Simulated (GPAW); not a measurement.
GPAW run on MoSeS (Amm2, 6 atoms in the cell): self-consistent single point.

Level of theory: PBEsol, GPAW PAW datasets PBEsol (made by gpaw-setup) (plane waves; GPAW).

The change in words: lattice scaled by 0.98. Reference geometry:
```xyz
6
Lattice="19.3987 0.0000 0.0000 0.0000 1.6245 2.8140 0.0000 -1.6245 2.8140" Properties=species:S:1:pos:R:3 pbc="T T T"
Mo     0.0000     0.0000     3.1288
Mo     9.6994     0.0000     1.8738
Se    11.3787     0.0000     3.7496
Se     8.0200     0.0000     3.7496
S      1.5306     0.0000     1.2528
S     17.8682     0.0000     1.2528
```

Reference input (self-consistent single point, DFT PBEsol, plane waves, GPAW PAW datasets PBEsol (made by gpaw-setup)): mode = pw; ecut = 550 eV; xc = PBEsol; kpts = 1 7 7; mesh shift (steps) = 0 0 0; occupations.name = fermi-dirac; occupations.width = 0 eV; nbands = -6; convergence.bands = -4; symmetry.symmorphic = false; symmetry.tolerance = 0.0005; maxiter = 150. This run's input differs from it in these lines:

```diff
@@ -5,11 +5,11 @@
 atoms = Atoms(['Mo', 'Mo', 'Se', 'Se', 'S', 'S'],
-              cell=[[19.398740, 0.000000, 0.000000],
-                    [0.000000, 1.624485, 2.813980],
-                    [0.000000, -1.624485, 2.813980]],
-              positions=[[0.000000, -0.000000, 3.128752],
-                         [9.699370, 0.000000, 1.873829],
-                         [11.378719, 0.000000, 3.749628],
-                         [8.020021, 0.000000, 3.749628],
-                         [1.530561, 0.000000, 1.252784],
-                         [17.868179, 0.000000, 1.252784]],
+              cell=[[19.010765, 0.000000, 0.000000],
+                    [0.000000, 1.591995, 2.757700],
+                    [0.000000, -1.591995, 2.757700]],
+              positions=[[0.000000, 0.000000, 3.066176],
+                         [9.505382, -0.000000, 1.836352],
+                         [11.151144, 0.000000, 3.674635],
+                         [7.859621, 0.000000, 3.674635],
+                         [1.499949, 0.000000, 1.227728],
+                         [17.510816, 0.000000, 1.227728]],
               pbc=True)
```

The program printed (abridged):

```
     iter     time        total  log10-change:
                         energy   eigst   dens
iter:   1 --:--:--   -47.808787   +0.51
iter:   2 --:--:--   -47.258634   -0.41  -1.15
iter:   3 --:--:--   -45.998041   -0.71  -1.20
iter:   4 --:--:--   -45.646078   -0.88  -1.31
iter:   5 --:--:--   -45.781413   -0.84  -1.43
iter:   6 --:--:--   -46.358050   -0.52  -1.59
iter:   7 --:--:--   -45.904055   -1.56  -1.50
iter:   8 --:--:--   -45.440202   -1.13  -1.61
iter:   9 --:--:--   -45.434111   -2.46  -2.17
iter:  10 --:--:--   -45.427913c  -2.72  -2.51
iter:  11 --:--:--   -45.428226c  -3.34  -2.85
iter:  12 --:--:--   -45.428276c  -3.89  -2.87
iter:  13 --:--:--   -45.428732c  -3.48  -2.90
iter:  14 --:--:--   -45.427852c  -4.06  -2.99
   [... 4 lines left out ...]
iter:  19 --:--:--   -45.427847c  -5.55  -3.65
iter:  20 --:--:--   -45.427843c  -5.80  -3.84
iter:  21 --:--:--   -45.427842c  -6.78  -3.89
iter:  22 --:--:--   -45.427840c  -7.38  -3.93
iter:  23 --:--:--   -45.427842c  -6.08  -4.01c
iter:  24 --:--:--   -45.427840c  -7.34  -4.09c
iter:  25 --:--:--   -45.427841c  -6.05  -4.20c
iter:  26 --:--:--   -45.427840c  -6.25  -4.19c
iter:  27 --:--:--   -45.427839c  -7.26  -4.44c
iter:  28 --:--:--   -45.427839c  -7.88c -4.99c
Converged after 28 iterations.

Dipole moment: (-0.000004, 0.000000, -7.885278) |e|*Ang

Energy contributions relative to reference atoms: (reference = -373946.484338)

Kinetic:        +19.413956
Potential:      -27.112815
External:        +0.000000
XC:             -37.225859
Entropy (-ST):   +0.000000
Local:           -0.503121
SIC:             +0.000000
--------------------------
Free energy:    -45.427839
Extrapolated:   -45.427839

Showing only first 2 kpts
 Kpt  Band  Eigenvalues  Occupancy
  0    24      3.21507    2.00000
  0    25      3.27852    2.00000
  0    26      5.81948    0.00000
  0    27      5.82022    0.00000

  1    24      2.87576    2.00000
  1    25      2.94111    2.00000
  1    26      5.21826    0.00000
  1    27      5.51272    0.00000

Fermi level: 4.16939

Gap: 1.263 eV
Transition (v -> c):
   [... lines left out ...]
  0 Mo    0.00000    0.00000   -0.00045
  1 Mo    0.00000    0.00000   -0.00289
  2 Se    0.88622    0.00000    0.00145
  3 Se   -0.88622    0.00000    0.00145
  4 S     0.88395    0.00000    0.00022
  5 S    -0.88395    0.00000    0.00022

Stress tensor:
    -0.032970     0.000000     0.000000
     0.000000    -0.017730     0.000000
     0.000000     0.000000    -0.017676
Stress (GPa, Voigt): [-5.2823 -2.8407 -2.832   0.      0.      0.    ]
```

The run converged in 28 iterations. GPAW prints stress with tension positive. Against the reference run the free energy rises by 7.4 meV/atom, the pressure goes from -2.10 to 3.65 GPa, the largest force goes from 0.165 to 0.886 eV/Å and the gap on the mesh goes from 1.087 to 1.263 eV.

The starting cell comes from a database of computed structures (which also holds hypothetical and non-ambient phases and stackings), without a prior relaxation at this level. It is a hypothetical stack of alternating MoS₂ and MoSe₂ layers, whose Mo planes lie about 9.7 Å apart, much further than in the bulk crystals. For this run, on top of that: lattice scaled by 0.98. The scaling also thins the layers themselves, as the fractional coordinates are kept, which gives the large forces along the stacking axis. With the wide gaps between the layers, the pressure of about 4 GPa reflects strain within the layers and is no measure of the distance from a bulk equilibrium volume.

Cost on one core of a shared machine: roughly 50 s.
